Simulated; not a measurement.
## HgTe, response to strain

Base system: HgTe in the zinc blende structure (space group F-43m, No. 216; a = 6.573 Å).

Strains are applied to the cell and any free atomic positions relax.

The values are results of r2SCAN, PAW, 500 eV (no SOC), not measurements.

Candidates:
(a) isotropic strain +1.00 %
(b) isotropic strain +3.00 %
(c) isotropic strain +1.50 %
(d) isotropic strain +2.50 %

Notes on the quantities. energy relative to the base: free energy F.

### Question
Order them by energy relative to the base, lowest first.

### Answer
(a) isotropic strain +1.00 % (+3.8 meV/atom), (c) isotropic strain +1.50 % (+8.5 meV/atom), (d) isotropic strain +2.50 % (+23 meV/atom), (b) isotropic strain +3.00 % (+32 meV/atom)

Stability against distortions was not tested. The final runs are not spin-polarised.
